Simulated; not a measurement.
TiB2: alloy series

Base system: TiB2 (space group P6/mmm, No. 191; a = 3.0318 Å, c = 3.2243 Å).

The other end (x = 1) is HfB2 (space group P6/mmm, No. 191): 9.96 Å³/atom, gap zero.

Hf replaces a fraction x of Ti; each row is one arrangement (x, atoms in the cell, starting space group or random), fully relaxed.

Levels (PAW, earlier PAW set): PBE (420 eV, no spin-orbit coupling); r2SCAN (500 eV, no SOC).

The base cell above is that of PBE; each level relaxes its own structures.

| case | volume per atom, PBE | volume per atom, r2SCAN |
|---|---|---|
| x(Hf) = 0.25, 12 atoms, Immm | 8.93 Å³ | 8.88 Å³ |
| x(Hf) = 0.25, 12 atoms, Pmmm | 8.94 Å³ | ___ |
| x(Hf) = 0.333, 9 atoms, P6/mmm | 9.07 Å³ | ___ |
| x(Hf) = 0.5, 12 atoms, C2/m | 9.30 Å³ | 9.24 Å³ |
| x(Hf) = 0.5, 12 atoms, Cmcm | 9.29 Å³ | ___ |
| x(Hf) = 0.75, 12 atoms, Pmmm | 9.64 Å³ | 9.57 Å³ |

Problem. Some entries are withheld; estimate them.

Solution. 
- x(Hf) = 0.25, 12 atoms, Pmmm, volume per atom, r2SCAN: 8.89 Å³
- x(Hf) = 0.333, 9 atoms, P6/mmm, volume per atom, r2SCAN: 9.02 Å³
- x(Hf) = 0.5, 12 atoms, Cmcm, volume per atom, r2SCAN: 9.23 Å³

PBE lies above r2SCAN in every row, by 0.05 Å³ to 0.07 Å³. They put the cases in the same order.

Each cell is one ordered arrangement of few atoms, which overstates ordering effects compared with a random alloy. Whether these cells are dynamically stable was not tested. The final runs are not spin-polarised.
